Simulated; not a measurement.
Related cells compared by their band gap.

Cell A: TaN (rock salt, Fm-3m), 2 atoms in the cell, k-point mesh 14×14×14 on the run's own vectors.
```cif
data_N4Ta4
_chemical_formula_sum 'N4 Ta4'
_space_group_name_H-M_alt 'Fm-3m'
_space_group_IT_number 225
_space_group_name_Hall '-F 4 2 3'
_cell_length_a 4.41702
_cell_length_b 4.41702
_cell_length_c 4.41702
_cell_angle_alpha 90.000
_cell_angle_beta 90.000
_cell_angle_gamma 90.000
loop_
_atom_site_label
_atom_site_type_symbol
_atom_site_symmetry_multiplicity
_atom_site_Wyckoff_symbol
_atom_site_fract_x
_atom_site_fract_y
_atom_site_fract_z
_atom_site_occupancy
N1 N 4 a 0.00000 0.00000 0.00000 1
Ta1 Ta 4 b 0.50000 0.50000 0.50000 1
```
(The calculation used a cell of 2 atoms; values per cell refer to that cell.)

Cell B: TaNO (P2₁/c), 12 atoms in the cell, k-point mesh 8×8×8 on the run's own vectors.
Space group P2₁/c (No. 14); a = 5.0042 Å, b = 5.0622 Å, c = 5.2217 Å, α = γ = 90.00°, β = 99.72°

```
atom  site  symmetry       x       y       z
----  ----  --------  ------  ------  ------
O       4e         1  0.0622  0.3251  0.3475
Ta      4e         1  0.2936  0.0459  0.2162
N       4e         1  0.5563  0.2560  0.0211
```

Plane-wave PAW calculations with the program, its default PAW set, cutoff 500 eV. The structures are at rest with PBE; other levels are single points on them. Neutral cells; Fermi-Dirac smearing of at most 0.05 eV in the solids, energies taken to zero width. The lattices are those relaxed with PBE, so at other levels the solids can be strained. Cells are local rest points, mostly with their start's symmetry. The runs are scalar-relativistic, without spin-orbit coupling. A dispersion term ran beside these levels; it doesn't touch the electrons. Gaps are highest filled to lowest empty Kohn-Sham level on the run's k-point mesh, states of defects and surfaces included; edges off the mesh make the true gap smaller, and under 0.08 eV counts as none; a gap is called direct where the least direct separation is within 0.02 eV of it.

Question: Give the band gap (eV) at the level r2SCAN, cell by cell.

Answer: 
```csv
system,r2SCAN
A,none
B,2.31 (indirect)
```

With r2SCAN the value of B exceeds that of A by 2.31 eV.
